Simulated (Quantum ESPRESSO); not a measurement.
**Worked example: self-consistent single point of CsI (Pm-3m, 2 atoms in the cell) in Quantum ESPRESSO**

Level of theory: PBEsol, GBRV 1.5 ultrasoft (PBESOL) pseudopotentials (plane waves; Quantum ESPRESSO).

Input:

```fortran
&control
  calculation = 'scf',
  prefix = 'scf',
  outdir = './work',
  pseudo_dir = './',
  tprnfor = .true.,
  tstress = .true.,
/
&system
  ibrav = 1,
  celldm(1) = 8.6784406157,
  nat = 2,
  ntyp = 2,
  ecutwfc = 40,
  ecutrho = 200,
  occupations = 'fixed',
  nbnd = 12,
/
&electrons
  conv_thr = 1.0e-11,
  mixing_beta = 0.7,
/
ATOMIC_SPECIES
Cs   132.9055  cs_pbesol_v1.uspp.F.UPF
I    126.9045  i_pbesol_v1.uspp.F.UPF
ATOMIC_POSITIONS crystal
Cs    0.0000000000    0.0000000000    0.0000000000
I     0.5000000000    0.5000000000    0.5000000000
K_POINTS automatic
7 7 7  0 0 0
```

Output (repeated stretches shortened):

```
     G-vector sticks info
     --------------------
     sticks:   dense  smooth     PW     G-vecs:    dense   smooth      PW
     Sum        1201     965    285                31343    22335    3575

     bravais-lattice index     =            1
     lattice parameter (alat)  =       8.6784  a.u.
     unit-cell volume          =     653.6196 (a.u.)^3
     number of atoms/cell      =            2
     number of atomic types    =            2
     number of electrons       =        16.00
     number of Kohn-Sham states=           12
     kinetic-energy cutoff     =      40.0000  Ry
     charge density cutoff     =     200.0000  Ry
     scf convergence threshold =      1.0E-11
     mixing beta               =       0.7000
     number of iterations used =            8  plain     mixing
     Exchange-correlation= SLA  PW   PSX  PSC
                           (   1   4  10   8   0   0   0)

     crystal axes: (cart. coord. in units of alat)
               a(1) = (   1.000000   0.000000   0.000000 )
               a(2) = (   0.000000   1.000000   0.000000 )
               a(3) = (   0.000000   0.000000   1.000000 )

     reciprocal axes: (cart. coord. in units 2 pi/alat)
               b(1) = (  1.000000  0.000000  0.000000 )
               b(2) = (  0.000000  1.000000  0.000000 )
               b(3) = (  0.000000  0.000000  1.000000 )

     ./cs_pbesol_v1.uspp.F.UPF
     Pseudo is Ultrasoft + core correction, Zval =  9.0
     Using radial grid of  905 points,  6 beta functions with:
     Q(r) pseudized with  6 coefficients,  rinner =    1.500   1.500   1.500
                                                       1.500   1.500

     ./i_pbesol_v1.uspp.F.UPF
     Pseudo is Ultrasoft + core correction, Zval =  7.0
     Using radial grid of  893 points,  6 beta functions with:
     Q(r) pseudized with  8 coefficients,  rinner =    1.500   1.500   1.500
                                                       1.500   1.500

     atomic species   valence    mass     pseudopotential
     Cs                9.00   132.90550     Cs( 1.00)
     I                 7.00   126.90450     I ( 1.00)

     48 Sym. Ops., with inversion, found

   Cartesian axes

     site n.     atom                  positions (alat units)
         1        Cs     tau(   1) = (   0.0000000   0.0000000   0.0000000  )
         2        I      tau(   2) = (   0.5000000   0.5000000   0.5000000  )

     number of k points=    20
                       cart. coord. in units 2pi/alat
        k(    1) = (   0.0000000   0.0000000   0.0000000), wk =   0.0058309
        k(    2) = (   0.0000000   0.0000000   0.1428571), wk =   0.0349854
        k(    3) = (   0.0000000   0.0000000   0.2857143), wk =   0.0349854
   [... 17 lines left out ...]

     Dense  grid:    31343 G-vectors     FFT dimensions: (  40,  40,  40)

     Smooth grid:    22335 G-vectors     FFT dimensions: (  36,  36,  36)

     Initial potential from superposition of free atoms

     starting charge      15.9622, renormalised to      16.0000

     Self-consistent Calculation

     iteration #  1     ecut=    40.00 Ry     beta= 0.70
     Davidson diagonalization with overlap
     ethr =  1.00E-02,  avg # of iterations =  4.2

     Threshold (ethr) on eigenvalues was too large:
     Diagonalizing with lowered threshold

     Davidson diagonalization with overlap
     ethr =  1.71E-04,  avg # of iterations =  3.4

     total energy              =    -128.24049352 Ry
     estimated scf accuracy    <       0.02613185 Ry

     iteration #  2     ecut=    40.00 Ry     beta= 0.70
     Davidson diagonalization with overlap
     ethr =  1.63E-04,  avg # of iterations =  2.0

     total energy              =    -128.24804285 Ry
     estimated scf accuracy    <       0.00499862 Ry

     iteration #  3     ecut=    40.00 Ry     beta= 0.70
     Davidson diagonalization with overlap
     ethr =  3.12E-05,  avg # of iterations =  2.6

     total energy              =    -128.24905394 Ry
     estimated scf accuracy    <       0.00012588 Ry

   [... 5 blocks of this kind left out ...]

     iteration #  9     ecut=    40.00 Ry     beta= 0.70
     Davidson diagonalization with overlap
     ethr =  4.84E-13,  avg # of iterations =  5.2

     total energy              =    -128.24907991 Ry
     estimated scf accuracy    <          3.1E-11 Ry

     iteration # 10     ecut=    40.00 Ry     beta= 0.70
     Davidson diagonalization with overlap
     ethr =  1.92E-13,  avg # of iterations =  1.2

     End of self-consistent calculation

          k = 0.0000 0.0000 0.0000 (  2801 PWs)   bands (ev):

   -17.5024  -7.7977  -4.1817  -4.1817  -4.1817   2.7821   2.7821   2.7821
     6.5345   6.9990   6.9990  10.6035

          k = 0.0000 0.0000 0.1429 (  2817 PWs)   bands (ev):

   -17.4980  -7.7983  -4.2131  -4.1703  -4.1703   2.4170   2.7564   2.7564
     6.9821   7.1196   7.4383  10.5221

   [... 18 blocks of this kind left out ...]

     highest occupied, lowest unoccupied level (ev):     2.8480    6.5345

!    total energy              =    -128.24907991 Ry
     estimated scf accuracy    <          9.8E-12 Ry

     The total energy is the sum of the following terms:
     one-electron contribution =      -4.37553556 Ry
     hartree contribution      =       8.26221938 Ry
     xc contribution           =     -77.99094375 Ry
     ewald contribution        =     -54.14481997 Ry

     convergence has been achieved in  10 iterations

     Forces acting on atoms (cartesian axes, Ry/au):

     atom    1 type  1   force =     0.00000000    0.00000000    0.00000000
     atom    2 type  2   force =     0.00000000    0.00000000    0.00000000

     Total force =     0.000000     Total SCF correction =     0.000000

          total   stress  (Ry/bohr**3)                   (kbar)     P=       -6.41
  -0.00004361   0.00000000   0.00000000           -6.41        0.00        0.00
   0.00000000  -0.00004361   0.00000000            0.00       -6.41        0.00
   0.00000000   0.00000000  -0.00004361            0.00        0.00       -6.41

   JOB DONE.
```

The run converged in 10 iterations.

The starting cell comes from a database of computed structures (which also holds hypothetical and non-ambient phases and stackings), without a prior relaxation at this level. Its lattice was rescaled by a random factor within 2.5 % of one. Spin-orbit coupling is off.
